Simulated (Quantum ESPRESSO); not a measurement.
A working Quantum ESPRESSO input for the (001) slab of InAs (cut from a parent of space group no. 216; 4 atoms in the cell) (DFT, PBE, plane waves, GBRV 1.5 ultrasoft (PBE) pseudopotentials):

```fortran
&CONTROL
 calculation = 'scf',
 outdir = './tmp',
 pseudo_dir = './',
 tprnfor = .true.,
 tstress = .true.,
/
&SYSTEM
 ibrav = 0,
 celldm(1) = 8.3303058204,
 nat = 4,
 ntyp = 2,
 ecutwfc = 40,
 ecutrho = 200,
 occupations = 'smearing',
 smearing = 'cold',
 degauss = 0.0099958,
/
&ELECTRONS
 conv_thr = 1e-10,
 mixing_beta = 0.4,
 mixing_mode = 'local-TF',
/
ATOMIC_SPECIES
As    74.9216  as_pbe_v1.uspp.F.UPF
In   114.8180  in_pbe_v1.4.uspp.F.UPF
CELL_PARAMETERS {alat}
   1.0000000000     0.0000000000     0.0000000000
  -1.0000000000     1.0000000000     0.0000000000
   0.0000000000     0.0000000000     4.2149326892
ATOMIC_POSITIONS {bohr}
As    0.0000000000    0.0000000000   21.8835992906
As    4.1651529102    4.1651529102   16.1133109649
In    0.0000000000    4.1651529102   13.2280790228
In    4.1651529102    0.0000000000   18.9983673485
K_POINTS {automatic}
6 6 1  0 0 0
```

The run converged in 21 iterations: free energy E − TS -4726.1920 eV; Fermi level (on the code's own zero) -1.30 eV; pressure averaged over the cell with its vacuum -0.38 GPa; largest force (vector length) 0.716 eV/Å. Each of these slips is then made, one at a time:

(1)
```diff
- ecutrho = 200,
+ ecutrho = 40,
```

(2)
```diff
-ATOMIC_POSITIONS {bohr}
-As    0.0000000000    0.0000000000   21.8835992906
-As    4.1651529102    4.1651529102   16.1133109649
-In    0.0000000000    4.1651529102   13.2280790228
-In    4.1651529102    0.0000000000   18.9983673485
+ATOMIC_POSITIONS {crystal}
+As    0.0000000000    0.0000000000   21.8835990000
+As    4.1651530000    4.1651530000   16.1133110000
+In    0.0000000000    4.1651530000   13.2280790000
+In    4.1651530000    0.0000000000   18.9983670000
```

**Question.** What happens in each case?

**Answer.** 
(1) A density cutoff or grid that is too coarse. The program stopped before any SCF iteration.
```
Error in routine set_cutoff (1):
ecutrho <= ecutwfc?!?
```

(2) Fractional and Cartesian coordinates mixed up. The run converged in 21 iterations without an error; against the sound input the free energy rises by 913 meV/atom and the largest force goes from 0.716 to 4.802 eV/Å.

The starting cell comes from a database of computed structures (which also holds hypothetical and non-ambient phases and stackings), without a prior relaxation at this level. The slab is cut from that crystal, and its faces are unrelaxed. Its lattice was rescaled in the plane by a random factor within 2.5 % of one. Spin polarisation is off, though cut faces can carry moments; the slab shows no gap. The two faces of this cut differ, and no dipole correction was used.

Left out of this page: 5 runs of the series outside the window shown, repeating another row's setting, or not comparable.
